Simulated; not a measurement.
wurtzite ZnS, (11-20) cell, strained to GaP (ZnS held in this type, which need not be the stable form; held in plane at the lattice of GaP): strain +0.94 and +1.43 % in plane, -0.85 % along the normal after relaxing.

```yaml
crystal:
  lattice:
    - [6.72243, 0.00000, 0.00000]
    - [0.00000, 6.39576, 0.00000]
    - [0.00000, 0.00000, 3.81234]
  atoms:
    - { symbol: Zn, position: [0.00001, 0.00178, 0.00000] }
    - { symbol: S, position: [0.99784, 0.37422, 0.00000] }
    - { symbol: Zn, position: [0.66666, 0.50178, 0.00000] }
    - { symbol: S, position: [0.66883, 0.87422, 0.00000] }
    - { symbol: Zn, position: [0.50001, 0.00178, 0.50000] }
    - { symbol: S, position: [0.49784, 0.37422, 0.50000] }
    - { symbol: Zn, position: [0.16666, 0.50178, 0.50000] }
    - { symbol: S, position: [0.16883, 0.87422, 0.50000] }
```

Values marked by level come from PBE (plane waves to 420 eV, PAW); HSE06 (plane waves to 420 eV, PAW). Geometries and values that name no level are of the first. No spin–orbit coupling; PBE gaps are too small against experiment. Its k-point mesh 5×5×8, Fermi–Dirac width 0.01 eV. HSE06 ran on meshes of its own (3×3×5); its edges and gaps are taken over the mesh and over extra points off it, mostly where PBE has its edges.

All levels ran on one geometry.

| level | mesh | gap (eV) | valence edge over the mean potential (eV) | conduction edge (eV) |
|---|---|---|---|---|
| PBE | 5×5×8 | 1.93 | 2.12 | 4.05 |
| HSE06 | 3×3×5 | ? | ? | ? |

### Question
Some entries are withheld; supply them.

### Answer

- HSE06, gap (eV): 3.14
- HSE06, valence edge over the mean potential (eV): 1.40
- HSE06, conduction edge (eV): 4.54
